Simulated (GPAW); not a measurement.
Input and output of a self-consistent single point for VTl₃Se₂S₂ (Fmm2, 8 atoms in the cell) (GPAW).

Computed with LDA (Perdew-Wang 92), GPAW PAW datasets LDA (gpaw-data 1.0.1) (plane waves; GPAW).

The change in words: lattice scaled by 0.98. Reference geometry:
```
Tl3V(SeS)2
1.0
    0.00000     5.53830     3.90399
    5.49644     0.00000     3.90399
    5.49644     5.53830     0.00000
V Tl Se S
1 3 2 2
Direct
  0.00585   0.00585   0.99415
  0.00541   0.00541   0.49459
  0.50541   0.50541   0.99459
  0.49530   0.49530   0.50470
  0.66181   0.00097   0.99903
  0.00097   0.66181   0.33819
  0.00185   0.32341   0.99815
  0.32341   0.00185   0.67659
```

Reference input (self-consistent single point, DFT LDA (Perdew-Wang 92), plane waves, GPAW PAW datasets LDA (gpaw-data 1.0.1)): mode = pw; ecut = 800 eV; xc = LDA; kpts = 3 3 3; mesh shift (steps) = 0 0 0; occupations.name = fixed-uniform; nbands = -4; convergence.density = 1e-05 e/electron; convergence.energy = 1e-05 eV/electron; convergence.bands = -2; symmetry.symmorphic = false; symmetry.tolerance = 0.0005. This run's input differs from it in these lines:

```diff
@@ -5,5 +5,5 @@
 atoms = Atoms(['V', 'Tl', 'Tl', 'Tl', 'Se', 'Se', 'S', 'S'],
-              cell=[[0.000000, 5.538300, 3.903990],
-                    [5.496445, 0.000000, 3.903990],
-                    [5.496445, 5.538300, 0.000000]],
+              cell=[[0.000000, 5.427534, 3.825910],
+                    [5.386516, 0.000000, 3.825910],
+                    [5.386516, 5.427534, 0.000000]],
               scaled_positions=[[0.005850, 0.005850, 0.994150],
```

Output (repeated stretches shortened):

```
     iter     time        total  log10-change:
                         energy   eigst   dens
iter:   1 --:--:--   -42.889298   +0.12
iter:   2 --:--:--   -42.411430   -0.67  -1.32
iter:   3 --:--:--   -41.718951   -1.03  -1.35
iter:   4 --:--:--   -40.882177   -1.10  -1.43
iter:   5 --:--:--   -40.851161   -1.58  -1.69
   [... 5 lines left out ...]
iter:  11 --:--:--   -40.811423   -2.68  -2.47
iter:  12 --:--:--   -40.812322   -2.83  -3.02
iter:  13 --:--:--   -40.810838   -3.12  -2.89
iter:  14 --:--:--   -40.810839   -3.21  -3.33
iter:  15 --:--:--   -40.810937c  -3.52  -3.38
iter:  16 --:--:--   -40.810834c  -3.53  -3.43
   [... lines left out ...]
iter:  31 --:--:--   -40.810822c  -5.47  -4.77
iter:  32 --:--:--   -40.810822c  -5.59  -4.89
iter:  33 --:--:--   -40.810822c  -5.60  -5.02c
iter:  34 --:--:--   -40.810822c  -5.75  -5.23c
iter:  35 --:--:--   -40.810822c  -5.73  -5.42c
iter:  36 --:--:--   -40.810822c  -6.07  -5.43c
iter:  37 --:--:--   -40.810822c  -6.17  -5.47c
   [... 5 lines left out ...]
iter:  43 --:--:--   -40.810822c  -6.76  -6.22c
iter:  44 --:--:--   -40.810822c  -7.03  -6.32c
iter:  45 --:--:--   -40.810822c  -7.08  -6.33c
iter:  46 --:--:--   -40.810822c  -7.34  -6.51c
iter:  47 --:--:--   -40.810822c  -7.55c -6.72c
Converged after 47 iterations.

Dipole moment: (-0.000000, -0.000000, -4.105742) |e|*Ang

Energy contributions relative to reference atoms: (reference = -1828694.629556)

Kinetic:        +39.528068
Potential:      -44.597351
External:        +0.000000
XC:             -36.175677
Entropy (-ST):   +0.000000
Local:           +0.434139
SIC:             +0.000000
--------------------------
Free energy:    -40.810822
Extrapolated:   -40.810822

Showing only first 2 kpts
 Kpt  Band  Eigenvalues  Occupancy
  0    36      2.58387    2.00000
  0    37      2.63731    2.00000
  0    38      5.79677    0.00000
  0    39      5.83867    0.00000

  1    36      3.04413    2.00000
  1    37      3.21319    2.00000
  1    38      5.18899    0.00000
  1    39      5.49635    0.00000

Fermi level: 4.26292

Gap: 1.852 eV
Transition (v -> c):
   [... lines left out ...]
Direct gap: 1.976 eV
   [... lines left out ...]
  2 Tl    0.00000   -0.00000    0.08258
  3 Tl    0.00000    0.00000   -0.02808
  4 Se    0.00000   -0.09257   -0.05823
  5 Se    0.00000    0.09257   -0.05823
  6 S     0.28124   -0.00000    0.20957
  7 S    -0.28124   -0.00000    0.20957

Stress tensor:
     0.010766    -0.000000     0.000000
    -0.000000     0.014867     0.000000
     0.000000     0.000000     0.012896
Stress (GPa, Voigt): [ 1.7249  2.3819  2.0662  0.      0.     -0.    ]
```

The run converged in 47 iterations. GPAW prints stress with tension positive. Against the reference run the free energy drops by 35.2 meV/atom, the pressure goes from -4.31 to -2.06 GPa, the largest force goes from 0.472 to 0.440 eV/Å and the gap on the mesh goes from 1.787 to 1.852 eV. The full log also holds: “site-packages/gpaw/utilities/gpts.py:44: UserWarning: Initial realspace grid (45,45,50) inconsistent with symmetries.”. The full log also holds: “site-packages/gpaw/utilities/gpts.py:71: UserWarning: Using symmetrized grid: (50,50,50).”.

The starting cell comes from a database of computed structures (which also holds hypothetical and non-ambient phases and stackings), without a prior relaxation at this level. For this run, on top of that: lattice scaled by 0.98. Spin-orbit coupling is off.

Cost on one core of a shared machine: roughly 6 min.
